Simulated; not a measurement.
Start from BP in the zinc blende structure (space group F-43m, No. 216; a = 4.491 Å).

Computed with LDA (PAW, spin-orbit coupling left out).

Before the change:

```
Quantity               Value
-------------------  -------
Smallest direct gap  3.43 eV
```

Perturbation: every lattice vector is stretched by 2.00 %, atoms relaxed at fixed cell.

Task: What happens to the mean deformation potential ΔEg/Δln V of the fundamental (indirect) gap Eg, and to the smallest direct gap?

Result: The mean deformation potential ΔEg/Δln V of the indirect gap (valence band top at Γ, conduction band bottom between Γ and X) is +1.2 eV, so this gap widens; the smallest direct gap falls by 0.09 eV, from 3.43 eV to 3.34 eV.

The cells carry an imposed strain or load. Whether these cells are dynamically stable was not tested.
